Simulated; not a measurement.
Consider the energy of configuration A over configuration B. The value is E(A) − E(B).

Cell A: a supercell of 72 sites of SiC (4H, P6₃mc) with Ge on a Si site (4 C at 1.96 Å); spin state with PBE: run without spin, k-point mesh 3×3×2.
```yaml
crystal:
  lattice:
    - [9.28229, 0.00000, 0.00000]
    - [-4.64114, 8.03870, 0.00000]
    - [0.00000, 0.00000, 10.12928]
  atoms:
    - { symbol: Si, position: [0.22221, 0.11113, 0.93778] }
    - { symbol: Si, position: [0.11108, 0.22225, 0.43812] }
    - { symbol: Si, position: [0.00121, 0.00095, 0.68805] }
    - { symbol: Si, position: [0.00037, 0.00045, 0.18785] }
    - { symbol: C, position: [0.22225, 0.11108, 0.74978] }
    - { symbol: C, position: [0.11105, 0.22228, 0.25027] }
    - { symbol: C, position: [0.99980, 0.99986, 0.50052] }
    - { symbol: C, position: [0.00044, 0.00051, 0.00094] }
    - { symbol: Si, position: [0.22229, 0.44448, 0.93814] }
    - { symbol: Si, position: [0.11108, 0.55550, 0.43812] }
    - { symbol: Si, position: [0.00000, 0.33333, 0.68823] }
    - { symbol: Si, position: [0.00000, 0.33333, 0.18811] }
    - { symbol: C, position: [0.22241, 0.44454, 0.75002] }
    - { symbol: C, position: [0.11105, 0.55544, 0.25027] }
    - { symbol: C, position: [0.00000, 0.33333, 0.50086] }
    - { symbol: C, position: [0.00000, 0.33333, 0.00072] }
    - { symbol: Si, position: [0.22221, 0.77775, 0.93778] }
    - { symbol: Si, position: [0.11113, 0.88890, 0.43788] }
    - { symbol: Si, position: [0.00121, 0.66692, 0.68805] }
    - { symbol: Si, position: [0.00037, 0.66659, 0.18785] }
    - { symbol: C, position: [0.22225, 0.77783, 0.74978] }
    - { symbol: C, position: [0.11107, 0.88887, 0.24985] }
    - { symbol: C, position: [0.99980, 0.66661, 0.50052] }
    - { symbol: C, position: [0.00044, 0.66660, 0.00094] }
    - { symbol: Si, position: [0.55559, 0.11113, 0.93778] }
    - { symbol: Si, position: [0.44443, 0.22220, 0.43788] }
    - { symbol: Si, position: [0.33333, 0.00000, 0.68785] }
    - { symbol: Si, position: [0.33333, 0.00000, 0.18789] }
    - { symbol: C, position: [0.55550, 0.11108, 0.74978] }
    - { symbol: C, position: [0.44447, 0.22227, 0.24985] }
    - { symbol: C, position: [0.33333, 0.00000, 0.50054] }
    - { symbol: C, position: [0.33333, 0.00000, 0.00041] }
    - { symbol: Si, position: [0.55489, 0.44311, 0.93888] }
    - { symbol: Si, position: [0.44359, 0.55513, 0.43605] }
    - { symbol: Si, position: [0.33238, 0.33213, 0.68805] }
    - { symbol: Si, position: [0.33288, 0.33296, 0.18785] }
    - { symbol: C, position: [0.55169, 0.43671, 0.75209] }
    - { symbol: C, position: [0.44387, 0.55527, 0.24859] }
    - { symbol: C, position: [0.33348, 0.33353, 0.50052] }
    - { symbol: C, position: [0.33283, 0.33289, 0.00094] }
    - { symbol: Si, position: [0.55489, 0.77845, 0.93888] }
    - { symbol: Si, position: [0.44443, 0.88890, 0.43788] }
    - { symbol: Si, position: [0.33238, 0.66692, 0.68805] }
    - { symbol: Si, position: [0.33288, 0.66659, 0.18785] }
    - { symbol: C, position: [0.55169, 0.78164, 0.75209] }
    - { symbol: C, position: [0.44447, 0.88887, 0.24985] }
    - { symbol: C, position: [0.33348, 0.66661, 0.50052] }
    - { symbol: C, position: [0.33283, 0.66660, 0.00094] }
    - { symbol: Si, position: [0.88885, 0.11104, 0.93814] }
    - { symbol: Si, position: [0.77783, 0.22225, 0.43812] }
    - { symbol: Si, position: [0.66641, 0.00095, 0.68805] }
    - { symbol: Si, position: [0.66675, 0.00045, 0.18785] }
    - { symbol: C, position: [0.88880, 0.11093, 0.75002] }
    - { symbol: C, position: [0.77789, 0.22228, 0.25027] }
    - { symbol: C, position: [0.66672, 0.99986, 0.50052] }
    - { symbol: C, position: [0.66673, 0.00051, 0.00094] }
    - { symbol: Si, position: [0.88885, 0.44448, 0.93814] }
    - { symbol: Si, position: [0.77821, 0.55513, 0.43605] }
    - { symbol: Si, position: [0.66641, 0.33213, 0.68805] }
    - { symbol: Si, position: [0.66675, 0.33296, 0.18785] }
    - { symbol: C, position: [0.88880, 0.44454, 0.75002] }
    - { symbol: C, position: [0.77807, 0.55527, 0.24859] }
    - { symbol: C, position: [0.66672, 0.33353, 0.50052] }
    - { symbol: C, position: [0.66673, 0.33289, 0.00094] }
    - { symbol: Si, position: [0.89023, 0.77845, 0.93888] }
    - { symbol: Si, position: [0.77821, 0.88975, 0.43605] }
    - { symbol: Ge, position: [0.66667, 0.66667, 0.68709] }
    - { symbol: Si, position: [0.66667, 0.66667, 0.18726] }
    - { symbol: C, position: [0.89662, 0.78164, 0.75209] }
    - { symbol: C, position: [0.77807, 0.88947, 0.24859] }
    - { symbol: C, position: [0.66667, 0.66667, 0.49285] }
    - { symbol: C, position: [0.66667, 0.66667, 0.99952] }
```

Cell B: a supercell of 72 sites of SiC (4H, P6₃mc) with Ge on a Si site (4 C at 1.96–1.98 Å); spin state with PBE: run without spin, k-point mesh 3×3×2.
```
CELL_PARAMETERS angstrom
      9.28229     0.00000     0.00000
     -4.64114     8.03870     0.00000
      0.00000     0.00000    10.12928
ATOMIC_POSITIONS crystal
  Si 0.22190 0.11046 0.93790
  Si 0.11021 0.22090 0.43805
  Si 0.00006 0.99994 0.68799
  Si 0.99998 0.00002 0.18808
  C  0.22179 0.11025 0.75051
  C  0.11129 0.22233 0.24991
  C  0.00005 0.99995 0.50065
  C  0.99996 0.00004 0.00085
  Si 0.22204 0.44435 0.93751
  Si 0.11021 0.55598 0.43805
  Si 0.00002 0.33334 0.68776
  Si 0.00005 0.33336 0.18793
  C  0.22219 0.44443 0.74958
  C  0.11129 0.55562 0.24991
  C  0.00009 0.33338 0.50033
  C  0.00004 0.33335 0.00053
  Si 0.22190 0.77810 0.93790
  Si 0.11111 0.88889 0.43797
  Si 0.00006 0.66680 0.68799
  Si 0.99998 0.66662 0.18808
  C  0.22179 0.77821 0.75051
  C  0.11111 0.88889 0.24993
  C  0.00005 0.66677 0.50065
  C  0.99996 0.66659 0.00085
  Si 0.55552 0.11109 0.93790
  Si 0.44402 0.22090 0.43805
  Si 0.33320 0.99994 0.68799
  Si 0.33338 0.00002 0.18808
  C  0.55550 0.11108 0.74983
  C  0.44438 0.22233 0.24991
  C  0.33323 0.99995 0.50065
  C  0.33341 0.00004 0.00085
  Si 0.55565 0.44435 0.93751
  Ge 0.44444 0.55556 0.43769
  Si 0.33267 0.33200 0.68900
  Si 0.33289 0.33244 0.18621
  C  0.55557 0.44443 0.74958
  C  0.44444 0.55556 0.24251
  C  0.32935 0.32536 0.50293
  C  0.33302 0.33271 0.99937
  Si 0.55565 0.77796 0.93751
  Si 0.44402 0.88979 0.43805
  Si 0.33267 0.66733 0.68900
  Si 0.33289 0.66711 0.18621
  C  0.55557 0.77781 0.74958
  C  0.44438 0.88871 0.24991
  C  0.32935 0.67065 0.50293
  C  0.33302 0.66698 0.99937
  Si 0.88891 0.11109 0.93790
  Si 0.77778 0.22222 0.43772
  Si 0.66666 0.99998 0.68776
  Si 0.66664 0.99995 0.18793
  C  0.88892 0.11108 0.74983
  C  0.77778 0.22222 0.24971
  C  0.66662 0.99991 0.50033
  C  0.66665 0.99996 0.00053
  Si 0.88891 0.44448 0.93790
  Si 0.77910 0.55598 0.43805
  Si 0.66666 0.33334 0.68776
  Si 0.66664 0.33336 0.18793
  C  0.88892 0.44450 0.74983
  C  0.77767 0.55562 0.24991
  C  0.66662 0.33338 0.50033
  C  0.66665 0.33335 0.00053
  Si 0.88954 0.77810 0.93790
  Si 0.77910 0.88979 0.43805
  Si 0.66800 0.66733 0.68900
  Si 0.66756 0.66711 0.18621
  C  0.88975 0.77821 0.75051
  C  0.77767 0.88871 0.24991
  C  0.67464 0.67065 0.50293
  C  0.66729 0.66698 0.99937
```

All numbers come from an electronic-structure code, plane waves with PAW, its PAW set soft_1, cutoff 420 eV, 500 eV for r2SCAN. The structures are at rest with PBE, within the held lattices; other levels are single points on them. HSE06 runs on coarser k-point meshes, mended by the PBE difference between the two meshes. Neutral cells; Fermi-Dirac smearing of at most 0.05 eV in the solids, energies taken to zero width. The lattices are those relaxed with PBE, so at other levels the solids can be strained, which adds to the spread. Larger cells are relaxed from a start prepared with the learned potential CHGNet, on a coarser mesh till forces fall under 0.03 eV/Å, which some starts already meet. A dispersion term (D3(BJ), or D4 for r2SCAN) was computed beside these levels and is taken off wherever the name lacks it. Space groups of crystals are read within 0.01 Å. Nuclei at rest; no vibrational terms. No structure search was made; lower ones may exist. Values are for these cell sizes. Cell A has symmetry P3m1 within 0.02 Å and got no random move, so less symmetric positions, which may lie lower, weren't tried. Cell B has symmetry P3m1 within 0.02 Å and got no random move, so less symmetric positions, which may lie lower, weren't tried.

Problem. Estimate the value that r2SCAN returns for this input.

Solution. 0.03 eV for A less B, too close to call.

Problem. List the value at the remaining levels and say how far they part.

Solution. 
| Method | value (eV) | less r2SCAN |
|---|---|---|
| PBE | 0.03 | 0.00 |
| HSE06 | 0.03 | 0.00 |

The levels shown span only 0.00 eV, too little to tell them apart.
